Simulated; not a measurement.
## Sn, response to strain

Start from Sn (space group I4_1/amd, No. 141; a = 5.949 Å, c = 3.214 Å; relaxed with 0.1 eV smearing). Axes: x, y, z lie along a, b, c of the conventional cell.

Strains are applied to the cell and any free atomic positions relax; under biaxial strain the out-of-plane vector relaxes too.

The values are results of PBE, PAW, 420 eV (without spin-orbit coupling), not measurements.

Notes on the quantities. pressure: mean of the normal stresses, compression positive.

```json
[
 {"case": "base", "out-of-plane strain": "–", "pressure": "0.0 GPa"},
 {"case": "biaxial strain −3.41 %, plane normal [001], relaxed out of plane", "out-of-plane strain": "+3.25 %", "pressure": "___"},
 {"case": "biaxial strain −2.06 %, plane normal [001], relaxed out of plane", "out-of-plane strain": "___", "pressure": "1.3 GPa"},
 {"case": "biaxial strain −1.09 %, plane normal [001], relaxed out of plane", "out-of-plane strain": "+0.80 %", "pressure": "___"},
 {"case": "biaxial strain +0.74 %, plane normal [001], relaxed out of plane", "out-of-plane strain": "-0.69 %", "pressure": "___"},
 {"case": "uniaxial strain ε_xx = −1.30 %", "out-of-plane strain": "–", "pressure": "0.6 GPa"}
]
```

Question: What belongs in the blanks?

Answer: 
- biaxial strain −3.41 %, plane normal [001], relaxed out of plane, pressure: 2.3 GPa
- biaxial strain −2.06 %, plane normal [001], relaxed out of plane, out-of-plane strain: +1.81 %
- biaxial strain −1.09 %, plane normal [001], relaxed out of plane, pressure: 0.7 GPa
- biaxial strain +0.74 %, plane normal [001], relaxed out of plane, pressure: -0.4 GPa

A biaxial case was relaxed in a doubled cell and then solved in the primitive one. Stability against distortions was not tested.
